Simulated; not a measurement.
The parent structure is TaS2 in the CdI2 type structure (space group P-3m1, No. 164; a = 3.275 Å, c = 5.588 Å; layered, stacked along the Cartesian z axis).

The other end (x = 1) is TaSe2 in the CdI2 type structure (space group P-3m1, No. 164; a model cell, its experimental status unchecked; layered, stacked along the Cartesian z axis): 19.62 Å³/atom, gap zero; this end may not be an ambient phase.

All numbers come from PBEsol-D3(BJ), no SOC.

For the base:

* **Volume per atom**: 17.30 Å³

Modification: a fraction x = 0.625 of the S sites is given to Se, ordered in a cell of 12 atoms (starting symmetry P3m1) and fully relaxed.

Starting cell:

```yaml
crystal:
  lattice:
    - [-1.68200, -2.91331, 0.00000]
    - [-1.68200, 2.91331, 0.00000]
    - [0.00000, 0.00000, -22.96054]
  atoms:
    - { symbol: Ta, position: [0.00000, 0.00000, 0.00000] }
    - { symbol: Ta, position: [0.00000, 0.00000, 0.75000] }
    - { symbol: Ta, position: [0.00000, 0.00000, 0.50000] }
    - { symbol: Ta, position: [0.00000, 0.00000, 0.25000] }
    - { symbol: S, position: [0.66667, 0.33333, 0.93064] }
    - { symbol: Se, position: [0.66667, 0.33333, 0.68064] }
    - { symbol: Se, position: [0.66667, 0.33333, 0.43064] }
    - { symbol: Se, position: [0.66667, 0.33333, 0.18064] }
    - { symbol: Se, position: [0.33333, 0.66667, 0.81936] }
    - { symbol: S, position: [0.33333, 0.66667, 0.56936] }
    - { symbol: S, position: [0.33333, 0.66667, 0.31936] }
    - { symbol: Se, position: [0.33333, 0.66667, 0.06936] }
```

Q: How does this affect the mean first-shell distances and volume per atom?

A: The mean first-shell distances amounts to S–Ta 2.448 Å (end compound 2.445 Å), Se–Ta 2.567 Å (end compound 2.568 Å); the volume per atom increases by 1.42 Å³, from 17.30 Å³ to 18.72 Å³.

Each cell is one ordered arrangement of few atoms, which overstates ordering effects compared with a random alloy. No phonon test of stability was made. The final runs are not spin-polarised. An odd electron count without spin: TaS2 and TaSe2.
